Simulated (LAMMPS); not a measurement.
Pressure dependence of HgTe (zinc blende) at 570 K, from the crystal.

Level of theory: classical MD, pair style sw, file CdTeZnSeHgS0.sw; code LAMMPS.

```tsv
P (GPa)	state	volume	coordination number of Hg by Te
0	crystal; no diffusion seen in 30 ps	33.977 ± 0.001 Å³/atom	4.00 (counted to 3.86 Å)
2	crystal; no diffusion seen in 30 ps	32.405 ± 0.002 Å³/atom	4.00 (counted to 3.74 Å)
5	crystal; no diffusion seen in 30 ps	30.544 ± 0.001 Å³/atom	4.00 (counted to 3.66 Å)
```

Caution: a run this short can hold a crystal over, or a liquid under, the potential's own melting point, which these runs don't give. It can also hold zinc blende where another crystal structure is stable: real HgTe turns to the cinnabar structure under modest pressure, so the rows at 2 and 5 GPa describe compressed zinc blende, not the stable phase.

Estimate the isothermal bulk modulus at zero pressure. A parabola P(ln V) through the three points gives −dP/d ln V = 38 GPa at zero pressure.

States go by the mean squared displacement: a species diffuses where it passes 1.5 Å², still rises and gives D over 1e-6 cm²/s; a crystal has left its structure where atoms lie 0.35 Å off their sites on average or a cubic box changes its shape by 3 %, or the axial ratios of another lie 8 % off the starting cell's, which the potential's own relaxation can also do.

Errors shown are sampling errors alone.
